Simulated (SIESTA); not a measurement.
# Worked example: self-consistent single point of ZnS (R3m, 2 atoms in the cell) in SIESTA

Method of the run: GGA PBE, numerical atomic orbitals TZP, PseudoDojo PBE standard norm-conserving potentials (rewritten from UPF to PSML) (SIESTA).

This input was run:

```
# files in the folder: Zn.psml S.psml (PseudoDojo PBE standard)
SystemName  ZnS
SystemLabel siesta

NumberOfAtoms                2
NumberOfSpecies              2
%block ChemicalSpeciesLabel
  1 30 Zn
  2 16 S
%endblock ChemicalSpeciesLabel
LatticeConstant              1.0 Ang
%block LatticeVectors
     0.000000000    2.718525000    2.718525000
     2.718525000    0.000000000    2.718525000
     2.718525000    2.718525000    0.000000000
%endblock LatticeVectors
AtomicCoordinatesFormat      Fractional
%block AtomicCoordinatesAndAtomicSpecies
     0.005309000    0.005309000    0.005309000  1
     0.250000000    0.250000000    0.250000000  2
%endblock AtomicCoordinatesAndAtomicSpecies

XC.functional                GGA
XC.authors                   PBE
PAO.BasisSize                TZP
PAO.EnergyShift              0.005 Ry
MeshCutoff                   300 Ry
%block kgrid.MonkhorstPack
    6   0   0  0.0
    0   6   0  0.0
    0   0   6  0.0
%endblock kgrid.MonkhorstPack
OccupationFunction           FD
ElectronicTemperature        232.09 K

MaxSCFIterations             150
SCF.Mixer.Method             Pulay
SCF.Mixer.Weight             0.25
SCF.Mixer.History            6
SCF.DM.Tolerance             1.0E-05
Diag.ParallelOverK           true
WriteForces                  true
```

The program printed (abridged):

```
reinit: Reading from file input.fdf

reinit: System Name: ZnS
reinit: System Label: siesta

coor:   Atomic-coordinates input format  =     Fractional

siesta: Atomic coordinates (Bohr) and species
siesta:      0.05455   0.05455   0.05455  1        1
siesta:      2.56863   2.56863   2.56863  2        2

siesta: System type = bulk

initatomlists: Number of atoms, orbitals, and projectors:      2    42    36

siesta: ******************** Simulation parameters ****************************
redata: Spin configuration                          = none
redata: Time-Reversal Symmetry                      = T
redata: Number of Atomic Species                    =        2
redata: Mesh Cutoff                                 =   300.0000 Ry
redata: Net charge of the system                    =     0.0000 |e|
redata: Min. number of SCF Iter                     =        0
redata: Max. number of SCF Iter                     =      150
redata: SCF convergence failure will abort job
redata: SCF mix quantity                            = Hamiltonian
redata: Mix DM or H after convergence               =   F
redata: Recompute H after scf cycle                 =   F
redata: Mix DM in first SCF step                    =   T
redata: No kicks to SCF
redata: DM Mixing Weight for Kicks                  =     0.5000
redata: Require Harris convergence for SCF          =   F
redata: Harris energy tolerance for SCF             =     0.000100 eV
redata: Require DM convergence for SCF              =   T
redata: DM tolerance for SCF                        =     0.000010
redata: Require EDM convergence for SCF             =   F
redata: EDM tolerance for SCF                       =     0.001000 eV
redata: Require H convergence for SCF               =   T
redata: Hamiltonian tolerance for SCF               =     0.001000 eV
redata: Require (free) Energy convergence for SCF   =   F
redata: (free) Energy tolerance for SCF             =     0.000100 eV
redata: Using DFT-D3 dispersion                     =   F
redata: Using Saved Data (generic)                  =   F
redata: Method of Calculation                       = Diagonalization
redata: Electronic Temperature                      =   232.0900 K
redata: Number of TDED substeps                     =        3
redata: Dynamics option                             = Single-point calculation
redata: Save all siesta data in one NC              =   F
redata: ***********************************************************************

%block SCF.Mixers
  Pulay
%endblock SCF.Mixers

%block SCF.Mixer.Pulay
  # Mixing method
  method pulay
  variant stable

  # Mixing options
  weight 0.2500
  weight.linear 0.2500
  history 6
%endblock SCF.Mixer.Pulay

DM_history_depth set to one: no extrapolation allowed by default for geometry relaxation
Size of DM history Fstack: 1
Total number of electrons:    26.000000
Total ionic charge:    26.000000

* ProcessorY, Blocksize:    1  43

* Orbital distribution balance (max,min):    42    42

k-point displ. along   1 input, could be:     0.00    0.50
k-point displ. along   2 input, could be:     0.00    0.50
k-point displ. along   3 input, could be:     0.00    0.50
 Kpoints in:          144 . Kpoints trimmed:          132

siesta: k-grid: Number of k-points = 132
siesta: k-points from Monkhorst-Pack grid
siesta: k-cutoff (effective) =    11.534 Ang
siesta: k-point supercell and displacements
siesta: k-grid:     6     0     0      0.000
siesta: k-grid:     0     6     0      0.000
siesta: k-grid:     0     0     6      0.000

diag: Algorithm                                     = D&C
diag: Parallel over k                               =   F
diag: Use parallel 2D distribution                  =   F
diag: Parallel block-size                           = 43
diag: Parallel distribution                         =     1 x     1
diag: Used triangular part                          = Lower
diag: Absolute tolerance                            =  0.100E-15
diag: Orthogonalization factor                      =  0.100E-05
diag: Memory factor                                 =  1.0000

superc: Internal auxiliary supercell:     5 x     5 x     5  =     125
superc: Number of atoms, orbitals, and projectors:    250   5250   4500

                        Single-point calculation

superc: Internal auxiliary supercell:     5 x     5 x     5  =     125
superc: Number of atoms, orbitals, and projectors:    250   5250   4500

outcell: Unit cell vectors (Ang):
        0.000000    2.718525    2.718525
        2.718525    0.000000    2.718525
        2.718525    2.718525    0.000000

outcell: Cell vector modules (Ang)   :    3.844575    3.844575    3.844575
outcell: Cell angles (23,13,12) (deg):     60.0000     60.0000     60.0000
outcell: Cell volume (Ang**3)        :     40.1819
new_DM -- step:     1
Initializing Density Matrix...

Attempting to read DM from file... Failed...
DM filled with atomic data:

InitMesh: MESH = 36 x 36 x 36 = 46656
InitMesh: Mesh cutoff (required, used) =   300.000   363.498 Ry

stepf: Fermi-Dirac step function

        iscf     Eharris(eV)        E_KS(eV)     FreeEng(eV)     dDmax    Ef(eV) dHmax(eV)
   scf:    1    -5946.078797    -5973.518967    -5973.518969  1.221120 -1.103624 30.055162
   scf:    2    -5994.994499    -5987.114046    -5987.114046  0.833221 -1.826640  6.764982
   scf:    3    -5988.030212    -5987.670228    -5987.670228  0.189206 -3.116667  1.836727
   scf:    4    -5987.685592    -5987.678053    -5987.678053  0.007436 -3.177625  1.632233
   scf:    5    -5987.714684    -5987.704700    -5987.704700  0.059970 -2.840428  0.171444
   scf:    6    -5987.705146    -5987.705024    -5987.705024  0.008164 -2.789753  0.017515
   scf:    7    -5987.705020    -5987.705023    -5987.705023  0.000362 -2.786605  0.028007
   scf:    8    -5987.705039    -5987.705033    -5987.705033  0.001196 -2.793819  0.000512
   scf:    9    -5987.705033    -5987.705033    -5987.705033  0.000036 -2.794052  0.000327
   scf:   10    -5987.705033    -5987.705033    -5987.705033  0.000025 -2.793968  0.000006
   scf:   11    -5987.705033    -5987.705033    -5987.705033  0.000001 -2.793967  0.000004

SCF Convergence by DM+H criterion
max |DM_out - DM_in|         :     0.0000012212
max |H_out - H_in|      (eV) :     0.0000043605
SCF cycle converged after 11 iterations

Using DM_out to compute the final energy and forces

siesta: E_KS(eV) =            -5987.7050

siesta: E_KS - E_eggbox =     -5987.7050

siesta: Atomic forces (eV/Ang):
     1   -0.206722   -0.206722   -0.206722
     2    0.207602    0.207602    0.207602
   Tot    0.000879    0.000879    0.000880
   Max    0.207602
   Res    0.207162    sqrt( Sum f_i^2 / 3N )
   Max    0.207602    constrained

Stress tensor Voigt[x,y,z,yz,xz,xy] (kbar):      -16.45      -16.45      -16.45       -8.58       -8.58       -8.58
(Free)E + p*V (eV/cell)    -5987.2925
Target enthalpy (eV/cell)    -5987.7050

siesta: Program's energy decomposition (eV):
siesta: Ebs     =      -934.099203
siesta: Eions   =      7038.851822
siesta: Ena     =       366.438509
siesta: Ekin    =      2623.331100
siesta: Enl     =     -1271.046870
siesta: Eso     =         0.000000
siesta: Edftu   =         0.000000
siesta: DEna    =        26.751974
siesta: DUscf   =         3.220675
siesta: DUext   =         0.000000
siesta: Ex      =      -657.918870
siesta: Ec      =       -39.629728
siesta: Exc     =      -697.548598
siesta: Eharris =     -5987.705033
siesta: Etot    =     -5987.705033
siesta: FreeEng =     -5987.705033

siesta: Atomic forces (eV/Ang):
siesta:      1   -0.206722   -0.206722   -0.206722
siesta:      2    0.207602    0.207602    0.207602
siesta: ----------------------------------------
siesta:    Tot    0.000879    0.000879    0.000880

siesta: Stress tensor (static) (eV/Ang**3):
siesta:    -0.010266   -0.005352   -0.005352
siesta:    -0.005352   -0.010266   -0.005352
siesta:    -0.005352   -0.005352   -0.010266

siesta: Cell volume =         40.181856 Ang**3

siesta: Pressure (static):
siesta:                Solid            Molecule  Units
siesta:           0.00011181          0.00003710  Ry/Bohr**3
siesta:           0.01026567          0.00340666  eV/Ang**3
siesta:          16.44741379          5.45807228  kBar
```

The run converged in 11 iterations.

The starting cell has typed, rounded lattice constants, without a prior relaxation at this level. Its lattice was rescaled by up to half a per cent. One atom was moved a little off its site on purpose. Values carry the incompleteness of an atom-centred basis.
